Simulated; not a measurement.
BeO, point defects

Base system: a 32-atom supercell of BeO in the wurtzite structure (space group P6_3mc, No. 186; a = 2.712 Å, c = 4.405 Å) at its relaxed geometry.

One neutral defect a cell, atoms relaxed at fixed cell.

Calculations: DFT with PBE, PAW potentials and a 420 eV plane-wave cutoff, without spin-orbit coupling.

```tsv
case	total moment of the cell	gap of the supercell	largest displacement of a host atom from its site in the perfect cell
perfect supercell	–	7.45 eV	–
Ba on a Be site	0.0 μB	5.51 eV	0.69 Å
V on a Be site	3.0 μB	0.39 eV	0.44 Å
Li interstitial (started 1.58 Å from the nearest host atom)	1.0 μB	0.58 eV	0.18 Å
```

Other magnetic orders, which the real material may have, were not ruled out. In so small a cell the defect repeats every few ångströms: this is an ordered compound, not a dilute defect. In the large cells the bands are folded and the gap is read at a few points only. Starting moments died away, wholly or in part, for Ba on a Be site; another magnetic solution may exist. A gap here joins edges of opposite spin (a spin-flip gap).
